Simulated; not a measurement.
Start of a relaxation of (CdTe)6/(HgSe)6 zinc blende (001) superlattice on HgSe:

```
CELL_PARAMETERS angstrom
      4.42790     0.00000     0.00000
      0.00000     4.42790     0.00000
      0.00000     0.00000    39.27106
ATOMIC_POSITIONS crystal
  Cd 0.00000 0.00000 0.00000
  Te 0.50000 0.00000 0.04350
  Cd 0.50000 0.50000 0.08700
  Te 0.00000 0.50000 0.13050
  Cd 0.00000 0.00000 0.17400
  Te 0.50000 0.00000 0.21750
  Cd 0.50000 0.50000 0.26100
  Te 0.00000 0.50000 0.30450
  Cd 0.00000 0.00000 0.34800
  Te 0.50000 0.00000 0.39150
  Cd 0.50000 0.50000 0.43500
  Te 0.00000 0.50000 0.47850
  Hg 0.00000 0.00000 0.52016
  Se 0.50000 0.00000 0.56000
  Hg 0.50000 0.50000 0.59983
  Se 0.00000 0.50000 0.63966
  Hg 0.00000 0.00000 0.67950
  Se 0.50000 0.00000 0.71933
  Hg 0.50000 0.50000 0.75917
  Se 0.00000 0.50000 0.79900
  Hg 0.00000 0.00000 0.83883
  Se 0.50000 0.00000 0.87867
  Hg 0.50000 0.50000 0.91850
  Se 0.00000 0.50000 0.95833
```

Computed with PBE (plane waves to 420 eV, PAW). No spin–orbit coupling. Its k-point mesh 7×7×1, Fermi–Dirac width 0.01 eV.

Held fixed: cell quantities a, b, angles; free forces relaxed under 0.02 eV/Å.

Task: What does it relax into, and how much energy is released?

Result: The energy falls by 0.145 eV, and the end has space group Pmm2, which the start had and the run cannot lower.

```
CELL_PARAMETERS angstrom
      4.42790     0.00000     0.00000
      0.00000     4.42790     0.00000
      0.00000     0.00000    39.96801
ATOMIC_POSITIONS crystal
  Cd 0.00000 0.00000 0.99460
  Te 0.50000 0.00000 0.03885
  Cd 0.50000 0.50000 0.08284
  Te 0.00000 0.50000 0.12714
  Cd 0.00000 0.00000 0.17124
  Te 0.50000 0.00000 0.21551
  Cd 0.50000 0.50000 0.25964
  Te 0.00000 0.50000 0.30388
  Cd 0.00000 0.00000 0.34807
  Te 0.50000 0.00000 0.39227
  Cd 0.50000 0.50000 0.43658
  Te 0.00000 0.50000 0.48064
  Hg 0.00000 0.00000 0.52538
  Se 0.50000 0.00000 0.56461
  Hg 0.50000 0.50000 0.60401
  Se 0.00000 0.50000 0.64299
  Hg 0.00000 0.00000 0.68224
  Se 0.50000 0.00000 0.72131
  Hg 0.50000 0.50000 0.76049
  Se 0.00000 0.50000 0.79962
  Hg 0.00000 0.00000 0.83874
  Se 0.50000 0.00000 0.87793
  Hg 0.50000 0.50000 0.91696
  Se 0.00000 0.50000 0.95640
```
